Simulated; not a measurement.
# ZnS (P6₃mc, No. 186, 16 atoms in the cell; start COD 9000086; 8H stacking polytype, not the 2H wurtzite cell): properties by level of theory

```json
[
 {"level (code)": "LDA", "lattice constant a (Å)": "3.743", "lattice parameter c (Å)": "24.489", "cohesive energy (eV/atom)": "3.72"},
 {"level (code)": "PBE", "lattice constant a (Å)": "3.848", "lattice parameter c (Å)": "25.161", "cohesive energy (eV/atom)": "2.91"},
 {"level (code)": "PBEsol", "lattice constant a (Å)": "3.786", "lattice parameter c (Å)": "24.762", "cohesive energy (eV/atom)": "3.30"},
 {"level (code)": "PBE-D3(BJ)", "lattice constant a (Å)": "3.799", "lattice parameter c (Å)": "24.854", "cohesive energy (eV/atom)": "3.21"},
 {"level (code)": "r²SCAN", "lattice constant a (Å)": "3.809", "lattice parameter c (Å)": "24.912", "cohesive energy (eV/atom)": "3.19"},
 {"level (code)": "r²SCAN+rVV10", "lattice constant a (Å)": "3.795", "lattice parameter c (Å)": "24.821", "cohesive energy (eV/atom)": "3.35"}
]
```

Caveats: the relaxation could not lower the start's symmetry, so the cell can be a saddle point above a distorted one (LDA, PBE, PBEsol, PBE-D3(BJ), r²SCAN, r²SCAN+rVV10). The program's density-functional and Hartree–Fock values are scalar-relativistic unless marked +SOC, with PAW data made under PBE.

Free atoms are spin-polarised, in the lowest state found; at levels without +SOC their spin–orbit coupling is left out.

Static lattice: no zero-point or thermal effects.

The program is a quantum-chemistry and plane-wave code.
